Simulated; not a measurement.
Surface energy of the (11-20) surface of hcp Ti in its 1x1 cell, outermost plane spacing 1.47 Å in the ideal cut, worked from total energies, which count from the potentials' own zero.

All values below come from r2SCAN, at the PBE geometry (plane waves to 500 eV, PAW).

Set-up: 16 atoms, 10.3 Å thick at the start (thin: gaps and levels are the slab's own); mesh 8x8x1; 0.1 eV smearing; dipole correction on; single point; on the structure that PBE left under its start's symmetry; no spin, no spin-orbit, no U.

```json
[
 {"quantity": "slab, Ti16", "value": "-40063.8866 eV"},
 {"quantity": "bulk cell, Ti2, on the slab's in-plane mesh", "value": "-5008.7372 eV"},
 {"quantity": "area of one face", "value": "23.676 Å²"}
]
```

**Question.** What surface energy follows, as the mean over the slab's two faces?

**Answer.** the slab holds N = 8 bulk cells, so E(slab) − N·E(bulk) = 6.011 eV. Divided by 2A = 47.35 Å² this is 126.9 meV/Å², and with 1 eV/Å² = 16.02 J/m², γ = 2.03 J/m².
